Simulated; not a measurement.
Take NbH₂ in the CdI2 type structure (space group P-3m1, No. 164; a = 3.0056 Å, c = 3.2989 Å; relaxed with 0.1 eV smearing) as the base. Axes: x lies along a and z along c of the hexagonal cell.

Level of theory: Kohn–Sham DFT with the PBE-D3(BJ) functional, run with PAW and 420 eV plane waves, spin-orbit coupling left out.

One change was made to it. Results:

```csv
quantity,base,after
energy relative to the base (free energy F),0 meV/atom,+0.5 meV/atom
space group,P-3m1 (No. 164),P-1 (No. 2)
shortest interatomic distance,3.662 bohr,3.653 bohr
largest internal atomic displacement,–,0.034 Å
```

Question: What was done to the base?
A. biaxial strain +0.61 %, plane normal [001]
B. tensor shear ε_xy = +2.31 %
C. isotropic strain +1.07 %
D. biaxial strain −0.58 %, plane normal [001]

Answer: B, tensor shear ε_xy = +2.31 %. For comparison, the space group in the other runs: isotropic strain +1.07 % gives P-3m1 (No. 164); biaxial strain −0.58 %, plane normal [001] gives P-3m1 (No. 164); biaxial strain +0.61 %, plane normal [001] gives P-3m1 (No. 164).

Apart from the shear, no symmetry-breaking start was tried, so stability is largely untested. NbH2 in this structure type is a model phase that may not exist.
